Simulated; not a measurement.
A junction of MgSe and LiBr (rock salt type) with the (001) plane, the lattice of BaO, plain interfaces has a valence offset of -1.90 eV and a conduction offset of +1.65 eV (LiBr less MgSe; cell of 6/6 layers).

Plane-wave PAW runs of the program at 420 eV without spin–orbit coupling: superlattices relaxed at PBE give the line-up of the potential, and HSE06 the edges of the strained bulks, on coarser meshes and at the points of PBE's edges. Conduction edges are the lowest valleys, and lattices are PBE's, which mostly lie over measured ones. Materials are held in the type named, stable or not, and perovskites are cubic and untilted by symmetry.

The pair is picked from cases where an offset moves by 0.05 eV or more; larger jumps than 0.2 eV per 1 % of strain, or 0.6 eV, are left out as doubtful line-ups.

Question: How do they change on going to the lattice of MgSe, all else kept?

Answer: The valence offset moves by +0.06 eV to -1.84 eV, and the conduction offset stays within 0.05 eV, at +1.67 eV.
